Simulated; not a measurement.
Take Te (space group P3_121, No. 152; a = 4.317 Å, c = 5.955 Å; made of chains) as the base.

One thing is altered: full substitution Te → Se, then cell and atoms are relaxed.

Levels (PAW, earlier PAW set): PBEsol (420 eV, no spin-orbit coupling); r2SCAN (500 eV, spin-orbit coupling left out); HSE06 (420 eV, no spin-orbit coupling); PBEsol+SOC (420 eV, noncollinear with spin-orbit coupling); HSE06+SOC (420 eV, with spin-orbit coupling).

One geometry, relaxed with PBEsol, under each level:

| level | band gap | lowest conduction level above the VBM at special points | electron mass | pressure |
|---|---|---|---|---|
| PBEsol | 0.39 eV | H 0.39 eV; A 0.82 eV; L 1.22 eV; M 1.35 eV | 0.086 mₑ (at H) | 0.0 kbar |
| r2SCAN | 0.67 eV | H 0.67 eV; A 1.00 eV; L 1.45 eV; M 1.62 eV | 0.100 mₑ along c, 0.13 mₑ across (at H) | 18.6 kbar |
| HSE06 | 1.09 eV | H 1.09 eV; A 1.49 eV; L 1.91 eV; Γ 2.13 eV | – | – |
| PBEsol+SOC | 0.32 eV | H 0.32 eV; A 0.69 eV; L 1.14 eV; M 1.28 eV | 0.084 mₑ (at H) | 0.9 kbar |
| HSE06+SOC | 1.02 eV | H 1.02 eV; A 1.37 eV; L 1.84 eV; Γ 1.93 eV | – | – |

Single points use the geometry relaxed with PBEsol (trigonal Se, a = 4.039 Å, c = 5.121 Å). PBEsol pulls the chains closer together than in real selenium, which narrows the gaps at every level here. Their cutoffs differ, which shifts pressures a little. HSE06 gaps are upper bounds (no full band path). Differences between runs with and without spin-orbit coupling are approximate. Effective masses come from finite differences of ±0.01 Å⁻¹. Stability against distortions was not tested. No dispersion term is included in the PBEsol runs.
